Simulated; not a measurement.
Seebeck coefficient (μV/K, mean over directions) of p-type monolayer SnS against carrier density, HSE06, rigid bands. Computed gap 2.08 eV; densities at which minority carriers matter at this gap, or further valleys turn the trend, are left out. Conductivity mass 0.26 mₑ (harmonic mean over directions), N_v = 5.5e12 cm⁻² at 300 K.

```tsv
hole density	300 K	500 K
1.9e9 cm⁻²	856	903
1.9e10 cm⁻²	657	705
1.9e11 cm⁻²	459	506
5.7e11 cm⁻²	364	412
1.9e12 cm⁻²	(withheld)	(withheld)
5.7e12 cm⁻²	168	(withheld)
1.9e13 cm⁻²	77	120
5.7e13 cm⁻²	36	71
```

Q: Complete the blanks.

A: 
- 1.9e12 cm⁻², 300 K: 261
- 1.9e12 cm⁻², 500 K: 308
- 5.7e12 cm⁻², 500 K: 215

Rigid bands with a gap fixed in temperature, one relaxation time for all states, no polarons or phonon drag, and whether or not such doping can be reached. Spin-orbit coupling is left out; where it splits the top of the valence band, N_v and the p-type Seebeck coefficient come out somewhat high without it. Geometry: cell and atoms relaxed with PBE.
